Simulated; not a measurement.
## ZnF2 under a change: biaxial strain +1.20 %, plane normal [001], relaxed out of plane

Base system: ZnF₂ in the rutile structure (space group P4_2/mnm, No. 136; a = 4.717 Å, c = 3.129 Å). Axes: x, y, z lie along a, b, c of the conventional cell.

Perturbation: tensile biaxial strain of 1.20 % in the plane normal to [001], as in epitaxy on a mismatched substrate; the out-of-plane cell vector and the atoms relax.

The values are results of PBEsol (PAW; 420 eV plane waves; no SOC), not measurements. Γ-centred 7×7×11 mesh, Fermi–Dirac width 0.05 eV.

```json
[
 {"quantity": "space group", "base": "P4_2/mnm (No. 136)", "changed": "P4_2/mnm (No. 136)", "shift": "–"},
 {"quantity": "shortest interatomic distance", "base": "2.027 Å", "changed": "2.035 Å", "shift": "+0.008 Å"},
 {"quantity": "band gap", "base": "3.45 eV", "changed": "3.49 eV", "shift": "+0.04 eV"},
 {"quantity": "gap character", "base": "direct at Γ", "changed": "direct at Γ", "shift": "–"},
 {"quantity": "width of the top valence band", "base": "1.21 eV", "changed": "1.07 eV", "shift": "-0.14 eV"},
 {"quantity": "electron mass", "base": "0.40 mₑ along c, 0.44 mₑ across (at Γ)", "changed": "0.40 mₑ out of plane, 0.45 mₑ in plane (at Γ)", "shift": "–"},
 {"quantity": "out-of-plane strain", "base": "–", "changed": "-1.08 %", "shift": "–"},
 {"quantity": "ratio −ε⊥/ε∥", "base": "–", "changed": "0.90", "shift": "–"},
 {"quantity": "mean in-plane stress (compression positive)", "base": "–", "changed": "-1.5 GPa", "shift": "–"}
]
```

Masses are band curvatures over ±0.01 Å⁻¹ around the edge. Semilocal Kohn–Sham gaps tend to fall short of experiment. No phonon test of stability was made.
